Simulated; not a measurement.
Take SiC in the wurtzite structure (space group P6_3mc, No. 186; a = 3.0919 Å, c = 5.0742 Å) as the base. Axes: x lies along a and z along c of the hexagonal cell.

The values are results of PBE (PAW, no spin-orbit coupling), earlier PAW set, not measurements.

For the base:

| Item | Value |
|---|---|
| Valence-band top at Γ | 0.00, 0.00, -0.11 eV |

Now apply this change: a pure shear with ε_xy = ε_yx = 0.0395, atoms relaxed at fixed cell.

Problem. Predict the new valence-band top at Γ.

Solution. The valence-band top at Γ (three highest levels, from the VBM) goes from 0.00, 0.00, -0.11 eV to 0.00, -0.49, -0.66 eV.

Problem. Estimate the effect on the energy relative to the base.

Solution. The energy grows by 40 meV/atom.

Problem. How does this affect the stress?

Solution. The stress (xx, yy, zz, yz, xz, xy; compression positive) is (-0.39, 1.77, -0.33, 0.00, 0.00, -15.39) GPa.

The levels and masses belong to the bands next to the band gap. The cells carry an imposed strain or load. Stability against distortions was not tested.
